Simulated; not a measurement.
## Cd: response to strain

Base system: Cd in the hcp (Mg type) structure (space group P6_3/mmc, No. 194; a = 3.029 Å, c = 5.759 Å; relaxed with 0.1 eV smearing). Axes: x lies along a and z along c of the hexagonal cell.

Strains are applied to the cell and any free atomic positions relax.

Level of theory: PBE, PAW, cutoff 420 eV, no SOC.

Notes on the quantities. energy relative to the base: free energy F; pressure: mean of the normal stresses, compression positive.

| change | energy relative to the base | volume per atom | pressure |
|---|---|---|---|
| base | 0 meV/atom | 22.89 Å³ | 0.0 GPa |
| uniaxial strain ε_zz = −3.00 % | +2.7 meV/atom | 22.20 Å³ | 1.1 GPa |
| uniaxial strain ε_zz = −1.50 % | +0.6 meV/atom | 22.54 Å³ | 0.5 GPa |
| uniaxial strain ε_zz = −1.00 % | +0.3 meV/atom | 22.66 Å³ | 0.3 GPa |
| uniaxial strain ε_zz = +0.50 % | +0.1 meV/atom | 23.00 Å³ | -0.2 GPa |
| uniaxial strain ε_zz = +1.00 % | +0.3 meV/atom | 23.11 Å³ | -0.3 GPa |
| uniaxial strain ε_zz = +1.50 % | +0.6 meV/atom | 23.23 Å³ | … |
| uniaxial strain ε_zz = +2.00 % | +1.0 meV/atom | 23.34 Å³ | -0.6 GPa |
| uniaxial strain ε_zz = +2.50 % | +1.6 meV/atom | 23.46 Å³ | -0.7 GPa |
| uniaxial strain ε_zz = +3.00 % | +2.3 meV/atom | 23.57 Å³ | -0.9 GPa |

Problem. Complete the table.

Solution. 
- uniaxial strain ε_zz = +1.50 %, pressure: -0.5 GPa

Stability against distortions was not tested.
